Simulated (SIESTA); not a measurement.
Short convergence ladders for Tc (P-3m1, 2 atoms in the cell)

```
Tc
1.0
    1.36315    -2.36104     0.00000
    1.36315     2.36104     0.00000
    0.00000     0.00000     4.36805
Tc
2
Cartesian
  1.36315   0.78702   1.14201
  1.36315  -0.78702   3.27604
```

Base method: GGA PBEsol, numerical atomic orbitals DZP, PseudoDojo PBEsol standard norm-conserving potentials (rewritten from UPF to PSML) (SIESTA).

Base settings: XC.functional = GGA; XC.authors = PBEsol; potentials = PseudoDojo PBEsol standard; PAO.BasisSize = DZP; PAO.EnergyShift = 0.01 Ry; MeshCutoff = 300 Ry; kgrid.MonkhorstPack = 6 6 4; OccupationFunction = MP; OccupationMPOrder = 0; ElectronicTemperature = 0.1 eV.

Core times come from one kind of shared machine, to one figure; runs under 30 s give none.

**Shifted k-point meshes**

Only quantities that move along the ladder and can be compared are tabulated.

| kgrid.MonkhorstPack | free energy less the last step's (meV/atom) | pressure (GPa) | largest difference of a force vector from the last step's (eV/Å) | core time / last (rough) |
|---|---|---|---|---|
| 2 2 2 shifted by 0.5 0.5 0.5 | 103.49 | 4.93 | 0.820 | – |
| 4 4 2 shifted by 0.5 0.5 0.5 | 4.55 | -1.53 | 0.761 | – |
| 7 7 4 shifted by 0.5 0.5 0.5 | 2.21 | -1.76 | 0.156 | – |
| 11 11 6 shifted by 0.5 0.5 0.5 | -1.09 | -1.87 | 0.062 | 0.2 |
| 13 13 7 shifted by 0.5 0.5 0.5 | -1.48 | -2.13 | 0.022 | 0.2 |
| 16 16 9 shifted by 0.5 0.5 0.5 | -1.24 | -2.01 | 0.011 | 0.3 |
| 20 20 11 shifted by 0.5 0.5 0.5 | -0.19 | -2.01 | 0.012 | 0.6 |
| 24 24 13 shifted by 0.5 0.5 0.5 | 0.00 | -1.96 | 0.000 | 1 |

Coarsest kgrid.MonkhorstPack that holds the pressure within 0.5 GPa of the last step, with all finer ones: 4 4 2 shifted by 0.5 0.5 0.5; the step before is off by 6.9 GPa.

Coarsest kgrid.MonkhorstPack that holds the free energy within 2 meV/atom of the last step, with all finer ones: 11 11 6 shifted by 0.5 0.5 0.5, at about 0.2 of the last step's time; the step before is off by 2.2 meV/atom.

Coarsest kgrid.MonkhorstPack that holds the forces within 0.02 eV/Å: not settled: the last two steps still differ by 0.012 eV/Å, over half the tolerance, so the ladder does not show it.

**The k-point mesh at a smearing width of 0.3 eV**

In this ladder: ElectronicTemperature = 0.3 eV.

Only quantities that move along the ladder and can be compared are tabulated.

```tsv
kgrid.MonkhorstPack	free energy less the last step's (meV/atom)	pressure (GPa)	largest difference of a force vector from the last step's (eV/Å)	core time / last (rough)
5 5 3	-62.83	-2.79	0.170	–
6 6 3	-14.18	-1.85	0.143	–
7 7 4	-7.44	-1.33	0.081	–
9 9 5	6.39	-1.53	0.018	–
10 10 6	1.21	-1.55	0.017	–
12 12 7	1.58	-1.68	0.004	0.2
15 15 8	1.01	-1.69	0.005	0.4
18 18 10	-0.25	-1.69	0.001	0.5
22 22 12	0.00	-1.66	0.000	1
```

Coarsest kgrid.MonkhorstPack that holds the free energy within 2 meV/atom of the last step, with all finer ones: 10 10 6; the step before is off by 6.4 meV/atom.

Coarsest kgrid.MonkhorstPack that holds the forces within 0.02 eV/Å of the last step, with all finer ones: 9 9 5; the step before is off by 0.081 eV/Å.

Coarsest kgrid.MonkhorstPack that holds the pressure within 0.1 GPa of the last step, with all finer ones: 12 12 7, at about 0.2 of the last step's time; the step before is off by 0.11 GPa.

**The width of Methfessel-Paxton smearing**

In this ladder: kgrid.MonkhorstPack = 10 10 7; OccupationMPOrder = 1.

Narrow widths need finer meshes than wide ones, so the last steps can hold mesh noise.

Only quantities that move along the ladder and can be compared are tabulated; pressure and forces are left out, as mesh noise rules them at narrow widths.

```tsv
ElectronicTemperature	free energy less the last step's (meV/atom)
1 eV	4.20
0.5 eV	1.41
0.3 eV	1.06
0.2 eV	0.43
0.1 eV	-0.06
0.05 eV	0.00
```

Widest ElectronicTemperature that holds the free energy within 2 meV/atom of the last step, with all finer ones: 0.5 eV; the step before is off by 4.2 meV/atom.

On the base run: the starting cell has typed, rounded lattice constants, without a prior relaxation at this level. Its lattice was rescaled by up to half a per cent. One atom was moved a little off its site on purpose. Spin polarisation is off. Values carry the incompleteness of an atom-centred basis. Without a gap this mesh is coarse (it stands for a supercell whose shortest vector is 16 Å).

Left out of this page: 2 runs of the series outside the window shown, repeating another row's setting, or not comparable; 2 runs of the series failed or unconverged.
